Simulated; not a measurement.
Checking a run of the unnamed code on FeF3 (Fd-3m, 16 atoms in the cell). The aim is a self-consistent single point with DFT, PBEsol+U, plane waves, default PAW files made with PBE.

This input was run:

Unnamed-code input:
```yaml
crystal:
  lattice:
    - [0.00000000, 5.16250000, 5.16250000]
    - [5.16250000, 0.00000000, 5.16250000]
    - [5.16250000, 5.16250000, 0.00000000]
  atoms:
    - { symbol: Fe, position: [0.62500000, 0.62500000, 0.62500000], spin: 4.0 }
    - { symbol: Fe, position: [0.12500000, 0.62500000, 0.62500000], spin: 4.0 }
    - { symbol: Fe, position: [0.62500000, 0.62500000, 0.12500000], spin: 4.0 }
    - { symbol: Fe, position: [0.62500000, 0.12500000, 0.62500000], spin: 4.0 }
    - { symbol: F, position: [0.56460000, 0.93540000, 0.93540000] }
    - { symbol: F, position: [0.68540000, 0.31460000, 0.68540000] }
    - { symbol: F, position: [0.93540000, 0.56460000, 0.56460000] }
    - { symbol: F, position: [0.31460000, 0.68540000, 0.31460000] }
    - { symbol: F, position: [0.93540000, 0.56460000, 0.93540000] }
    - { symbol: F, position: [0.68540000, 0.68540000, 0.31460000] }
    - { symbol: F, position: [0.56460000, 0.93540000, 0.56460000] }
    - { symbol: F, position: [0.31460000, 0.31460000, 0.68540000] }
    - { symbol: F, position: [0.68540000, 0.31460000, 0.31460000] }
    - { symbol: F, position: [0.93540000, 0.93540000, 0.56460000] }
    - { symbol: F, position: [0.31460000, 0.68540000, 0.68540000] }
    - { symbol: F, position: [0.56460000, 0.56460000, 0.93540000] }
basis:
  ecutwfc: 210.0
kpoints:
  mp_grid:
    grid: [3, 3, 3]
hamiltonian:
  xc: pbesol
  pseudopotentials:
    kind: paw
  hubbard:
    sites:
      - { species: Fe, l: d, u_eff: 5.3 }
magnetization:
  spin_polarized: true
scf:
  occupations:
    method: methfessel_paxton
    width: 0.1
output:
  forces: true
  eigenvalues: true
  stress: true
```

The program printed (abridged):

```
WARN basis.ecutwfc = 210 eV is below the records' recommended cutoff, and the density's cutoff is lower with it unless basis.ecutrho_ratio is high enough to …
   [... lines left out ...]
Bands: 99, of which v1, the nominal top of the filled ones, is band 74 counted from 1 (73 counted from 0)
Symmetry: 48 space group operations
Space group: Fd-3m (ITA 227), of the structure as read, at distance tolerance 6.5e-5 Å
Magnetic group: BNS 227.128 (UNI 1630), of the structure as read, at distance tolerance 6.5e-5 Å
k-points: 4 of 27
PAW frozen core: Fe, regenerated for the run's functional, and the local potential with it
PAW frozen core: F, regenerated for the run's functional, and the local potential with it
Initial density: superposition of atomic densities (chi_scale 0.1, normalization cell, long waves kept (reshape's long-wave potential 0.39 eV rms))
Starting moments: Σ|m| = 16 μB on 4 of 16 sites
Initial wavefunctions: pseudopotential atomic-orbital guess
Eigensolver: davidson
Functional: x = pbesol(κ = 0.804, μ = 0.12345679012345678), c = pbesol(β = 0.046)
SCF iter   1: F=—  HF=-27313.025780 eV  |F-HF|=—  |Δ(HF+E_count)|=         —  Δρ=3.82e-1 (↑1.85e-1 ↓3.82e-1)  dr2=7.01e2  dr2_m=5.34e1  M=2.296 μB ∫|m|=3.376 μB  β_m=0.30  ethr=3.10e-3  ⟨swp⟩=5.5  Hψ=2891  notcnv=0  defer=38
all-band conjugate gradients solve this SCF's bands
preconditioner: auto → none
   [... lines left out ...]
SCF iter  13: F=-27253.153323 eV  HF=-27253.153323 eV  |F-HF|=1.09e-8  |Δ(HF+E_count)|=   4.59e-9  S|Δr|=    0.00e0  Δρ=1.51e-6 (↑1.09e-6 ↓1.51e-6)  dr2=1.27e-8  dr2_m=3.73e-10  M=20.000 μB ∫|m|=20.089 μB  β_m=0.75  ethr=1.32e-11  ⟨swp⟩=9.0  Hψ=3119  notcnv=0
SCF iter  14: F=-27253.153323 eV  HF=-27253.153323 eV  |F-HF|=1.64e-10  |Δ(HF+E_count)|=   3.06e-9  S|Δr|=    0.00e0  Δρ=5.11e-7 (↑1.60e-7 ↓5.11e-7)  dr2=1.02e-9  dr2_m=1.23e-10  M=20.000 μB ∫|m|=20.089 μB  ethr=8.58e-12  ⟨swp⟩=1.0  Hψ=1956  notcnv=0
SCF 1 converged in 14 iterations: F = -27253.153323 eV  dr2 = 1.02e-9
WARN: an SCF from antiferromagnetic starting moments (-4.43, -4.43, 4.43, 4.43, 0.00, 0.00, 0.00, 0.00, 0.00, 0.00, 0.00, 0.00, 0.00, 0.00, 0.00, 0.00 Bohr …
   [... lines left out ...]
Absolute magnetization: 20.0891 μB (∫|ρ↑−ρ↓|, with the PAW one-centre terms)
Free energy (F): -27253.153323 eV
Fermi energy:    0.939996 eV
   [... lines left out ...]
--- Stress (GPa, compression-positive) ---
       11.037804       0.000000       0.000000
        0.000000      11.037804       0.000000
        0.000000       0.000000      11.037804
  P = ⅓ Tr σ = 11.0378 GPa (110.378 kbar)
  The stress holds the Pulay correction. Without it, at fixed plane waves, as pw.x and ABINIT print it: P = -321.6487 GPa
Occupation matrices written to occupation_matrices
```

### Question
Is this run sound? If not, what is wrong?

### Answer
The run is not sound. The fault is a basis or grid far too coarse for these potentials. The error of an incomplete plane-wave basis or grid does not cancel at such settings. To fix it, restore the cutoff that the potentials need and check convergence. The run converged in 14 iterations without an error; against the sound input the free energy rises by 8.79 eV/atom, the pressure goes from 2.49 to 11.04 GPa, the largest force goes from 0.241 to 1.134 eV/Å, the gap on the mesh goes from 2.711 to 1.676 eV and the size of the net moment stays at 1.25 μB/atom. At a fixed set of plane waves, without the program's Pulay estimate, the pressure is -321.65 GPa against 1.91 GPa.

An input that runs soundly differs in these lines (not the only fix; some lines may just follow from the change or write a value another way):
```diff
-basis:
-  ecutwfc: 210.0
```

With that input, the run converged in 15 iterations: free energy E − TS (on the zero of these files) -27393.8088 eV; top of the valence band (on the code's own zero) -0.19 eV; gap on the k-point mesh 2.71 eV; pressure 2.49 GPa; largest force (vector length) 0.241 eV/Å (DFT, PBEsol+U, plane waves, default PAW files made with PBE).

On the sound input: the starting cell comes from a database of published, mostly measured structures (it also holds non-ambient and calculated ones), without a prior relaxation at this level. The magnetic order is the one reached from the typed start; others were not searched systematically. With U or open f shells several self-consistent states can exist. The program warned that, by what it read of turns of the moments, another magnetic order lies lower. The unnamed code's pressure includes its estimate of the finite-basis (Pulay) stress. Without the estimate this run gives 1.91 GPa.

These are the values that this program gave, and no reference: magnets with a U can end in a higher state.
